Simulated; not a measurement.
Start of a relaxation of Sr(Zr,Ge)O3 alloy cell Sr4Zr3GeO12 (perovskite start), prepared with a machine-learned potential:

```yaml
crystal:
  lattice:
    - [4.06273, 4.05353, -0.00101]
    - [-4.06459, 4.05539, -0.00085]
    - [-0.00022, -0.00185, 8.25547]
  atoms:
    - { symbol: Sr, position: [0.99743, 0.00700, 0.99157] }
    - { symbol: Sr, position: [0.00113, 0.00186, 0.50823] }
    - { symbol: Sr, position: [0.50531, 0.49810, 0.98682] }
    - { symbol: Sr, position: [0.49284, 0.51035, 0.51301] }
    - { symbol: Zr, position: [0.49939, 0.00442, 0.24995] }
    - { symbol: Ge, position: [0.49916, 0.00442, 0.74993] }
    - { symbol: Zr, position: [0.99934, 0.50444, 0.24993] }
    - { symbol: Zr, position: [0.99910, 0.50446, 0.74991] }
    - { symbol: O, position: [0.52239, 0.03878, 0.98818] }
    - { symbol: O, position: [0.47625, 0.97068, 0.51169] }
    - { symbol: O, position: [0.96475, 0.46660, 0.99868] }
    - { symbol: O, position: [0.03413, 0.54262, 0.50115] }
    - { symbol: O, position: [0.31109, 0.69333, 0.22074] }
    - { symbol: O, position: [0.25076, 0.77578, 0.77842] }
    - { symbol: O, position: [0.68783, 0.31539, 0.27917] }
    - { symbol: O, position: [0.74760, 0.23330, 0.72145] }
    - { symbol: O, position: [0.18669, 0.19068, 0.25441] }
    - { symbol: O, position: [0.27078, 0.25420, 0.74628] }
    - { symbol: O, position: [0.81206, 0.81830, 0.24547] }
    - { symbol: O, position: [0.72734, 0.75456, 0.75356] }
```

Method: PBE (plane waves to 420 eV, PAW). No spin–orbit coupling. Its k-point mesh 4×4×3, Fermi–Dirac width 0.01 eV.

Held fixed: nothing of the cell; free forces relaxed under 0.03 eV/Å.

**Question.** What does it relax into, and how much energy is released?

**Answer.** The energy falls by 0.042 eV, and the end has space group P-1.

```yaml
crystal:
  lattice:
    - [4.06641, 4.04662, -0.00489]
    - [-4.06474, 4.04495, -0.00155]
    - [-0.00346, -0.00653, 8.18505]
  atoms:
    - { symbol: Sr, position: [0.00043, 0.00619, 0.99270] }
    - { symbol: Sr, position: [0.99810, 0.00275, 0.50714] }
    - { symbol: Sr, position: [0.50687, 0.49936, 0.98753] }
    - { symbol: Sr, position: [0.49166, 0.50956, 0.51232] }
    - { symbol: Zr, position: [0.49926, 0.00446, 0.24993] }
    - { symbol: Ge, position: [0.49927, 0.00446, 0.74993] }
    - { symbol: Zr, position: [0.99926, 0.50447, 0.24992] }
    - { symbol: Zr, position: [0.99927, 0.50447, 0.74992] }
    - { symbol: O, position: [0.52531, 0.04126, 0.98818] }
    - { symbol: O, position: [0.47323, 0.96766, 0.51167] }
    - { symbol: O, position: [0.96399, 0.46589, 0.99848] }
    - { symbol: O, position: [0.03454, 0.54304, 0.50137] }
    - { symbol: O, position: [0.30530, 0.69930, 0.21842] }
    - { symbol: O, position: [0.25268, 0.77132, 0.78112] }
    - { symbol: O, position: [0.69325, 0.30962, 0.28144] }
    - { symbol: O, position: [0.74585, 0.23760, 0.71873] }
    - { symbol: O, position: [0.19186, 0.19618, 0.25406] }
    - { symbol: O, position: [0.26665, 0.25231, 0.74596] }
    - { symbol: O, position: [0.80669, 0.81275, 0.24579] }
    - { symbol: O, position: [0.73189, 0.75662, 0.75390] }
```
